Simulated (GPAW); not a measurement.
# A short convergence ladder for SrSi (Cmcm, 4 atoms in the cell)

```xyz
4
Lattice="2.4216 -5.6765 0.0000 2.4216 5.6765 0.0000 0.0000 0.0000 4.0680" Properties=species:S:1:pos:R:3 pbc="T T T"
Sr     2.4216     1.5748     1.0170
Sr     2.4216    -1.5748     3.0510
Si     2.4216     4.9532     1.0170
Si     2.4216    -4.9532     3.0510
```

Base method: LDA (Perdew-Wang 92), GPAW PAW datasets LDA (gpaw-data 1.0.1) (plane waves; GPAW).

Base settings: mode = pw; ecut = 600 eV; xc = LDA; kpts = 4 4 4; mesh shift (steps) = 0 0 0; occupations.name = fermi-dirac; occupations.width = 0.1 eV; nbands = -8; convergence.density = 1e-05 e/electron; symmetry.symmorphic = false.

**The force threshold of a relaxation**

On SrSi (Cm, 4 atoms in the cell): one atom moved by 0.15 angstrom.

In this ladder: optimizer = BFGS.

The mesh stays at the base's, so the ladder's end is converged at best in this setting alone.

Only quantities that move along the ladder and can be compared are tabulated.

| fmax | free energy less the last step's (meV/atom) | largest force left (eV/Å) | relaxation steps |
|---|---|---|---|
| 0.2 eV/Å | 0.11 | 0.0704 | 4 |
| 0.1 eV/Å | 0.11 | 0.0704 | 4 |
| 0.05 eV/Å | 0.04 | 0.0259 | 5 |
| 0.03 eV/Å | 0.04 | 0.0259 | 5 |
| 0.02 eV/Å | 0.01 | 0.0161 | 8 |
| 0.01 eV/Å | 0.00 | 0.0088 | 10 |
| 0.005 eV/Å | 0.00 | 0.0028 | 13 |
| 0.002 eV/Å | 0.00 | 0.0006 | 14 |
| 0.001 eV/Å | 0.00 | 0.0006 | 14 |

Coarsest fmax that holds the free energy within 0.1 meV/atom of the last step, with all finer ones: 0.05 eV/Å; the step before is off by 0.11 meV/atom.

Coarsest fmax that holds the largest force left within 0.005 eV/Å of the last step, with all finer ones: 0.005 eV/Å; the step before is off by 0.0083 eV/Å.

On the base run: the starting cell comes from a database of computed structures (which also holds hypothetical and non-ambient phases and stackings), without a prior relaxation at this level. Its lattice was rescaled by up to half a per cent. In the base run, with a pressure of about -3 GPa the cell is away from its equilibrium volume at this level. Without a gap this mesh is coarse (it stands for a supercell whose shortest vector is 16 Å).
